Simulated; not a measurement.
A computed series for BAs: point defects

Take a 16-atom supercell of BAs in the zinc blende structure (space group F-43m, No. 216; a = 4.768 Å) at its relaxed geometry as the base.

One neutral defect a cell, atoms relaxed at fixed cell. The B interstitial that started 2.06 Å from the nearest host atom was put at the tetrahedral site with four As neighbours.

Computed with PBEsol, PAW, 420 eV (spin-orbit coupling left out), earlier PAW set.

```tsv
case	largest displacement of a host atom from its site in the perfect cell	pressure
perfect supercell	–	0.0 GPa
B interstitial (started 1.95 Å from the nearest host atom)	0.14 Å	5.3 GPa
As vacancy	0.15 Å	-1.3 GPa
Ga on a As site, symmetric start	0.04 Å	0.6 GPa
Be on a B site, symmetric start	0.04 Å	3.3 GPa
B interstitial (started 2.06 Å from the nearest host atom)	___	___
```

Problem. What belongs in the blanks?

Solution. 
- B interstitial (started 2.06 Å from the nearest host atom), largest displacement of a host atom from its site in the perfect cell: 0.86 Å
- B interstitial (started 2.06 Å from the nearest host atom), pressure: 8.5 GPa

In so small a cell the defect repeats every few ångströms: this is an ordered compound, not a dilute defect. A case with no gap was solved on a k-mesh chosen for an insulator, which is coarse for it. Defects with a symmetric start kept the site's symmetry and may sit on a saddle; the others started slightly shaken. Seeded moments were not kept for B interstitial (started 1.95 Å from the nearest host atom), As vacancy, Ga on a As site and Be on a B site and more.
